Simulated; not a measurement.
**bcc Mo (1 1 0) on wurtzite GaN (0 0 1) (film strained to the substrate, faces as cut)**

A periodic stack without vacuum, bcc Mo (1 1 0) on wurtzite GaN (0 0 1) (film strained to the substrate, faces as cut): substrate slab Ga30N30, film Mo30, surface cells [[-2, 1], [-1, -2]] and [[-3, 0], [-2, -2]], film strained by +1.8 and +3.9 %, faces Ga/N and Mo/Mo as cut. The GaN is cut between the closely spaced Ga and N planes, so each outermost Ga or N atom keeps only one of its four Ga–N bonds; the usual cut breaks just one bond per surface atom, and the gaps and contacts below hold for this unusual termination only.

The start was prepared with a machine-learned potential, and the result is one local minimum, with the in-plane cell held and forces under 0.04 eV/Å; the film can end far from its bulk form.

Computed with PBE (plane waves to 420 eV, PAW). No spin–orbit coupling; the runs are not spin-polarised; PBE gaps are too small against experiment. Its k-point mesh 3×5×1, Fermi–Dirac width 0.05 eV.

The interface area is 44.9 Å² and the period is 27.05 Å. The gaps between the outermost planes at the two interfaces is 0.78 and 2.03 Å. The Ga–Mo contacts across the interfaces within 1.22 times the sum of covalent radii comes out as 19, mean 2.87 Å and the Mo–N contacts across the interfaces within 1.22 times the sum of covalent radii comes out as 17, mean 2.13 Å. The estimate of the barrier is withheld, since the two interfaces are unlike and the slope of the mean potential energy in the substrate is +1.9 MV/cm × e.

```xyz
90
Lattice="8.5139 0.0010 0.1664 -1.8236 5.2667 -0.1155 -0.2123 -0.6841 27.0629" Properties=species:S:1:pos:R:3 pbc="T T T"
Ga     2.8032     2.8057     0.8968
Ga     5.0893     0.4745     1.0718
Ga    -0.0232     1.4272     0.9123
Ga    -0.0329     4.7778     0.8678
Ga     5.6839     3.4126     0.9327
Ga     4.4673     2.2731     3.6156
Ga     6.9264     0.1371     3.6422
Ga     1.4617     1.2354     3.5643
Ga     2.0246     4.3739     3.5135
Ga    -1.0080     3.3029     3.4551
N      2.6800     2.6397     2.8940
N      5.0888     0.5046     3.0186
N     -0.3432     1.5423     2.8628
N      0.2028     4.7221     2.8350
N      5.6966     3.6209     2.9249
N      4.4325     2.2972     5.5803
N      6.8745     0.1845     5.6255
N      1.4064     1.2502     5.5300
N      1.9980     4.4033     5.4864
N     -1.0372     3.3450     5.4327
Ga     2.5992     2.6643     6.1884
Ga     5.0336     0.5477     6.2460
Ga    -0.4388     1.6008     6.1220
Ga     0.1647     4.7637     6.0942
Ga     5.6432     3.7092     6.2160
Ga     4.3698     2.3460     8.8386
Ga     6.8015     0.2389     8.9004
Ga     1.3339     1.2934     8.8023
Ga     1.9375     4.4549     8.7643
Ga    -1.0948     3.3998     8.7081
N      2.5583     2.6914     8.1554
N      4.9893     0.5801     8.2191
N     -0.4761     1.6321     8.0963
N      0.1290     4.7972     8.0655
N      5.6039     3.7380     8.1864
N      4.3261     2.3791    10.8135
N      6.7555     0.2650    10.8624
N      1.2981     1.3258    10.7805
N      1.8964     4.4853    10.7377
N     -1.1266     3.4302    10.6772
Ga     2.4922     2.7518    11.4468
Ga     4.9273     0.6306    11.4938
Ga    -0.5565     1.6674    11.3529
Ga     0.0660     4.8460    11.3596
Ga     5.5488     3.7957    11.4328
Ga     4.3037     2.4493    14.0291
Ga     6.6743     0.2715    14.1755
Ga     1.1832     1.3921    14.0316
Ga     1.8209     4.5959    14.0746
Ga    -1.1801     3.4286    13.9219
N      2.4500     2.8025    13.4480
N      4.8829     0.6692    13.4611
N     -0.6178     1.6640    13.3070
N      0.0173     4.8801    13.3487
N      5.5351     3.8232    13.3886
N      4.6146     2.5843    15.9591
N      6.4647    -0.0203    16.1346
N      0.9392     1.5550    15.9356
N      1.7543     4.8960    16.0609
N     -1.0171     3.1327    15.8720
Mo     7.6869     1.2121    17.2678
Mo     4.8535     1.0796    17.2311
Mo     6.0119     3.8278    16.9430
Mo     2.0705     0.8055    17.3006
Mo     3.2537     3.7066    16.9450
Mo     0.6587     3.3729    17.1516
Mo     5.6309     2.3636    19.3680
Mo     2.8002     2.3119    19.3094
Mo     6.5286    -0.2813    19.4330
Mo    -0.0529     2.3142    19.3628
Mo     3.7550    -0.3521    19.4558
Mo     0.8589    -0.3141    19.2992
Mo     3.7228     3.6633    21.5285
Mo     0.8781     3.6614    21.4903
Mo     4.6162     1.0431    21.5858
Mo     6.5319     3.6732    21.5902
Mo     1.7900     1.0243    21.5277
Mo     7.4323     1.0322    21.6509
Mo     3.6306    -0.2518    23.7671
Mo     0.7667    -0.2477    23.6937
Mo     2.7206     2.3546    23.6981
Mo     6.4204    -0.2405    23.8192
Mo    -0.1377     2.3852    23.6498
Mo     5.5166     2.4208    23.7503
Mo     1.6623     1.0157    25.8678
Mo     7.2594     1.1785    25.9162
Mo     0.8835     3.6624    25.7588
Mo     4.5154     1.1357    25.9739
Mo     6.4729     3.8162    25.9224
Mo     3.6264     3.6925    25.9087
```
